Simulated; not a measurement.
We look at the energy of one form of WO3 over another. The value is E(A) − E(B), in meV per atom.

A: WO3 (ReO3 type, Pm-3m), 4 atoms in the cell; this is a cell whose start was taken from, or built on, an entry of a structure database, and that this text hasn't matched to a measured one; spin state with PBE: run without spin, k-point mesh 10×10×10 on the run's own vectors.
```xyz
4
Lattice="3.8261 0.0000 0.0000 0.0000 3.8261 0.0000 0.0000 0.0000 3.8261" Properties=species:S:1:pos:R:3 pbc="T T T"
W      0.0000     0.0000     0.0000
O      0.0000     0.0000     1.9131
O      1.9131     0.0000     0.0000
O      0.0000     1.9131     0.0000
```

B: WO3 (P2₁/c), 16 atoms in the cell; this is a cell whose start was taken from, or built on, an entry of a structure database, and that this text hasn't matched to a measured one; spin state with PBE: run without spin, k-point mesh 8×6×6 on the run's own vectors.
```xyz
16
Lattice="0.0000 -5.3631 0.0000 -5.3823 0.0000 -0.0654 0.1098 0.0000 -7.8791" Properties=species:S:1:pos:R:3 pbc="T T T"
W     -1.3181    -3.9111    -2.2392
W     -3.9544    -1.4520    -5.7052
W     -4.0093    -1.2295    -1.7657
W     -1.2632    -4.1336    -6.1788
O     -2.6507    -5.3213    -6.0709
O     -2.6218    -0.0418    -1.8735
O     -2.5669    -2.6398    -5.8131
O     -2.7056    -2.7233    -2.1314
O     -3.9259    -1.4998    -7.8989
O     -1.3466    -3.8633    -0.0455
O     -1.2917    -4.1813    -3.9850
O     -3.9808    -1.1818    -3.9594
O     -5.3461    -5.3535    -1.9073
O      0.0736    -0.0096    -6.0371
O      0.0187    -2.6720    -2.0975
O     -5.2912    -2.6911    -5.8469
```

Computed with an electronic-structure code (plane waves, PAW), its PAW set soft_1, cutoff 420 eV. The structures are at rest with PBE; other levels are single points on them. A is at rest only because its cubic symmetry holds the atoms in place: it is no minimum, since W moving off centre and tilts of the octahedra lower the energy. HSE06 runs on coarser k-point meshes, mended by the PBE difference between the two meshes. Neutral cells; Fermi-Dirac smearing of at most 0.05 eV in the solids, energies taken to zero width. The lattices are those relaxed with PBE, so at other levels the solids can be strained, which adds to the spread. A dispersion term (D3(BJ), or D4 for r2SCAN) was computed beside these levels and is taken off wherever the name lacks it. Space groups of crystals are read within 0.01 Å. No zero-point or thermal terms. No structure search was made; lower ones may exist. The runs are scalar-relativistic, without spin-orbit coupling. No Hubbard U is applied.

What value does HSE06 give?

49 meV/atom for A less B, so WO3 (P2₁/c) (B) lies lower.

How does the value move with the functional?


```json
[
 {"Method": "PBE", "value (meV/atom)": "36", "less HSE06": "-13"}
]
```

The levels shown span 13 meV/atom, from PBE (36) to HSE06 (49).

The program is a quantum-chemistry and plane-wave code.
